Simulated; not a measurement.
Sb on the Ge site (Sb_Ge) (rutile GeO2 host)

The numbers are results of PBE, PAW (plane waves to 420 eV), not measurements. The supercell holds 72 host sites (2×2×3 repeats of the unit cell), with a 2×2×2 shifted k-point sampling for the final energies. Site at the start: the Ge site. Energies of charged states are corrected for periodic images (point charge plus alignment at distant sites). Dielectric constants: PBE linear response of the host. These values are not converged in cell size to better than tenths of an eV. Spin–orbit coupling is left out. Each state is the lowest found from its start.

| charge | moment (μB) | largest move off a lattice site (Å) | image correction with alignment (eV) |
|---|---|---|---|
| +1 | not spin-polarised | 0.07 | 0.32 |
| 0* | quenched | 0.09 | – |
| −1* | not spin-polarised | 0.10 | – |

* At this level the carrier isn't localised at the defect: at charge 0 electrons occupy the conduction band; at charge −1 electrons occupy the conduction band. Such a state is shallow or no state of the defect, and this cell gives it no level.

Starting moments that weren't kept: charge 0 began with 1 μB and ended with 0.0.

Flagged in the runs: a doubtful potential alignment, a host whose relaxation on this sampling wasn't shown to rest, a strain field that reaches the edge of the cell.

All states together cost very roughly 60 core-minutes.
